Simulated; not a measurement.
The starting structures come from a database of crystals and need not be the phases stable at ambient conditions.

Crystal: InSe (P-6m2, not sure to be the ambient phase, 8 atoms a cell, 29.3 Å³ an atom); both levels run on this one cell.

Complex bands along the normal of (001) by the program (plane waves, PAW, no spin-orbit coupling). r2SCAN gives a gap of 0.71 eV and a slowest mid-gap decay of 0.0565 1/Å.

Problem. What does PBE give on the same cell, and what does that do to the mid-gap tunnelling factor exp(−2κd) of the slowest-decaying state through 2 nm?

Solution. Gap 0.30 eV, κ = 0.0253 1/Å. The tunnelling factor through 2 nm rises by exp(2 × 20 × (0.0565 − 0.0253)) = a factor of 3.5 against r2SCAN.

The program is an electronic-structure code.
